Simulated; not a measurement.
```xyz
16
Lattice="7.0763 0.0000 0.0000 0.0000 6.1663 0.0000 0.0000 0.0000 5.7922" Properties=species:S:1:pos:R:3 pbc="T T T"
Zn    -0.1636     1.8913     0.1710
Zn     3.7025     2.2319    -0.1687
Zn     1.9327     4.9744     0.1710
Zn     5.1429     5.3150    -0.1687
Zn     1.6047     0.8513     2.7274
Zn     5.4709     1.1919     3.0671
Zn     3.3745     4.2750     3.0671
Zn     0.1643     3.9344     2.7274
O      0.0167     1.9896     2.1779
S      3.5131     2.1247     2.1755
O      1.7523     5.0728     2.1779
S      5.3322     5.2078     2.1755
S      1.7941     0.9585     5.0717
O      5.2905     1.0935     5.0741
O      3.5549     4.1767     5.0741
S     -0.0250     4.0416     5.0717
```

The mixing enthalpy is taken against the end members in the wurtzite type (which need not be the stable form of ZnS), relaxed in the same cell and mesh.

Values marked by level come from PBE (plane waves to 420 eV, PAW); HSE06 (plane waves to 420 eV, PAW). Geometries and values that name no level are of the first. Scalar-relativistic, without spin–orbit coupling; PBE gaps are too small against experiment. Its k-point mesh 3×4×4, Fermi–Dirac width 0.01 eV. HSE06 ran on meshes of its own (2×3×3); its edges and gaps are taken over the mesh and over extra points off it, mostly where PBE has its edges.

**Question.** Give the composition and order of this alloy cell, and its volume, bond lengths, mixing enthalpy and gap.

**Answer.** A 16-atom cell of Zn(O,S) started in the wurtzite structure, site fractions O 0.500, S 0.500, short-range order -0.33 in the first shell of the mixed sites (0 is random, a negative value favours unlike neighbours), space group Pna2_1 at the end, an ordered arrangement that its symmetry holds.
```
Quantity                                                                                           Value
----------------------------------------------------------  --------------------------------------------
volume per atom                                                                                 15.80 Å³
S–Zn bonds                                                  2.348 Å on average, from 2.332 to 2.360 (16)
O–Zn bonds                                                  2.022 Å on average, from 2.015 to 2.030 (16)
mixing enthalpy per site of the mixed sublattice                                                  91 meV
departure of the mean lattice parameter from Vegard's line                                        -0.3 %
PBE gap over the mesh and listed points off it                                                   1.43 eV
HSE06 gap (2×3×3 mesh)                                                                           2.79 eV
gap bowing from this cell (PBE)                                                                  -0.1 eV
gap bowing from this cell (HSE06)                                                                 0.3 eV
```
